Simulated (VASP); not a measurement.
# ZrC: energy against strain

ZrC (rock salt, Fm-3m, 13.069 Å³/atom and stress up to 0.18 GPa in the relaxed cell, cube axes along x, y and z) under an equal strain ε along x and y, with z held. PBE in VASP (plane waves, PAW), 600 eV, 16×16×16 Γ-centred mesh, Methfessel-Paxton smearing 0.10 eV; ions are relaxed, or left where forces stay under 0.02 eV/Å, within the symmetry of each cell.

Here s stands for strain and y for E less E0.

| strain (%) | E less E0 (meV/atom) |
|---|---|
| -3.00 | ? |
| -1.50 | 10.61 |
| -1.00 | 4.61 |
| -0.50 | 1.11 |
| 0.00 | 0.00 |
| 0.50 | 1.15 |
| 1.00 | 4.44 |
| 1.50 | 9.77 |

Task: Using a parabola, estimate the missing y at s = -3.00 from the other rows, showing the fit.

Result: Least squares gives y = -0.002 - 0.2014·s + 4.5295·s². Residuals (row less fit): 0.119, -0.119, -0.121, 0.002, 0.120, 0.114, -0.117; standard error 0.145 (degrees of freedom: 4). Twice the quadratic coefficient over the volume, 2 × 4.5295 meV × 10⁴ × 0.1602 / 13.069 Å³, is the elastic constants 2(C11 + C12) = about 1100 GPa. At the withheld row, y = -0.002 - 0.2014 × (-3.0) + 4.5295 × (-3.0)² = 41.368 meV/atom. The calculation gives 45.12 meV/atom, 3.752 meV/atom above the prediction (8.3 % of the range of y in the table). The row lies outside the fitted rows, so this is an extrapolation. From the scatter of the fitted rows alone, a prediction at this place has a standard error of 0.554 meV/atom, so the miss is 6.8 times that.

A polynomial of degree 3 through the 12 other runs of the series gives 44.91 there, so most of the miss is curvature that the fit leaves out. In a metal these values are sensitive to mesh and smearing; energies are taken to zero smearing, stresses follow the free energy. The runs aren't spin-polarised. Rows are the converged runs of the series near zero and its far end, less any whose ions stayed unrelaxed beside relaxed ones; series whose fitted rows scatter by over a few per cent of the range, as at a crossing or softening among them, aren't shown in this form. Most that stay on the fit to the last digits aren't either.
